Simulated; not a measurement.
A self-consistent single point of ZnF₂ (Cm, 6 atoms in the cell) with the unnamed code.

Level of theory: LDA (PW92), default PAW files made with PBE (plane waves; the unnamed code).

The change in words: 1 x 1 x 1 supercell, one F atom moved by 0.02 angstrom along z. Reference geometry:
```yaml
crystal:
  lattice:
    - [4.67650, 0.00000, 0.00000]
    - [0.00000, 4.67650, 0.00000]
    - [0.00000, 0.00000, 3.11435]
  atoms:
    - { symbol: Zn, position: [0.00000, 0.00000, 0.00000] }
    - { symbol: Zn, position: [0.50000, 0.50000, 0.50000] }
    - { symbol: F, position: [0.30300, 0.30300, 0.00000] }
    - { symbol: F, position: [0.80300, 0.19700, 0.50000] }
    - { symbol: F, position: [0.19700, 0.80300, 0.50000] }
    - { symbol: F, position: [0.69700, 0.69700, 0.00000] }
```

Reference input (self-consistent single point, DFT, LDA (PW92), plane waves, default PAW files made with PBE): basis.ecutwfc = 420 eV; kpoints.mp_grid.grid = 5 5 8; hamiltonian.xc = lda; hamiltonian.pseudopotentials = {kind: paw} (the program's default PAW files); scf.occupations.method = fermi_dirac; scf.occupations.width = 0.01 eV. This run's input differs from it in these lines:

```diff
@@ -10,3 +10,3 @@
     - { symbol: F, position: [0.30300000, 0.30300000, 0.00000000] }
-    - { symbol: F, position: [0.80300000, 0.19700000, 0.50000000] }
+    - { symbol: F, position: [0.80300000, 0.19700000, 0.50642200] }
     - { symbol: F, position: [0.19700000, 0.80300000, 0.50000000] }
```

Output (repeated stretches shortened):

```
SCF iter   1: F=—  HF=-9670.328643 eV  |F-HF|=—  |Δ(HF+E_count)|=         —  Δρ=2.31e-2  dr2=2.44e-1  ethr=1.77e-3  ⟨swp⟩=6.1  Hψ=8681  notcnv=0
all-band conjugate gradients solve this SCF's bands
preconditioner: auto → Resta (q_TF=auto, 2.608 Å⁻¹)
SCF iter   2: F=—  HF=-9670.255841 eV  |F-HF|=—  |Δ(HF+E_count)|=   7.28e-2  Δρ=4.67e-3  dr2=5.37e-3  ethr=4.70e-4  ⟨swp⟩=2.6  Hψ=4255  notcnv=0  defer=118
   [... lines left out ...]
SCF iter   4: F=—  HF=-9670.254079 eV  |F-HF|=—  |Δ(HF+E_count)|=   5.74e-4  Δρ=2.97e-4  dr2=3.05e-5  ethr=3.95e-6  ⟨swp⟩=3.0  Hψ=3135  notcnv=0  defer=118
SCF iter   5: F=—  HF=-9670.254092 eV  |F-HF|=—  |Δ(HF+E_count)|=   1.31e-5  Δρ=1.49e-4  dr2=1.12e-5  ethr=5.86e-8  ⟨swp⟩=2.0  Hψ=3284  notcnv=0  defer=118
SCF iter   6: F=—  HF=-9670.254088 eV  |F-HF|=—  |Δ(HF+E_count)|=   3.91e-6  Δρ=3.94e-5  dr2=7.94e-7  ethr=2.14e-8  ⟨swp⟩=2.0  Hψ=3279  notcnv=0  defer=118
SCF iter   7: F=-9670.254088 eV  HF=-9670.254088 eV  |F-HF|=9.73e-9  |Δ(HF+E_count)|=   6.96e-8  Δρ=7.26e-6  dr2=4.61e-8  ethr=1.92e-10  ⟨swp⟩=8.1  Hψ=8611  notcnv=0
SCF 1 converged in 7 iterations: F = -9670.254088 eV  dr2 = 4.61e-8
Free energy (F): -9670.254088 eV
Internal energy: -9670.254088 eV  (E = F + TS)
E sigma→0 (E₀):  -9670.254088 eV
Fermi energy:    5.247501 eV
--- Forces (eV/Å), atoms counted from 1 ---
  atom   1  Zn     0.00299853    -0.00299853     0.07306420
  atom   2  Zn     0.00024085    -0.00024085     0.00015146
  atom   3  F      0.04151658     0.04146216     0.01849042
  atom   4  F      0.03802483    -0.03802483    -0.09449813
  atom   5  F     -0.04131889     0.04131889    -0.01569966
  atom   6  F     -0.04146216    -0.04151658     0.01849042
--- Stress (GPa, compression-positive) ---
       -3.387140      -0.004206       0.058834
       -0.004206      -3.387140      -0.058834
        0.058834      -0.058834      -3.980475
  P = ⅓ Tr σ = -3.5849 GPa (-35.849 kbar)
  The stress holds the Pulay correction. Without it, at fixed plane waves, as pw.x and ABINIT print it: P = -4.7335 GPa
```

The run converged in 7 iterations. Against the reference run the free energy hardly moves (within 1 meV/atom), the pressure hardly changes (-3.59 to -3.58 GPa), the largest force goes from 0.058 to 0.109 eV/Å and the gap on the mesh stays at 3.392 eV.

The starting cell has typed, rounded lattice constants, without a prior relaxation at this level. Its lattice was rescaled by up to half a per cent. For this run, on top of that: 1 x 1 x 1 supercell, one F atom moved by 0.02 angstrom along z. With a pressure of about -4 GPa the cell is away from its equilibrium volume at this level. The unnamed code's pressure includes its estimate of the finite-basis (Pulay) stress. Without the estimate this run gives -4.73 GPa.

Keys are those of the unnamed code.
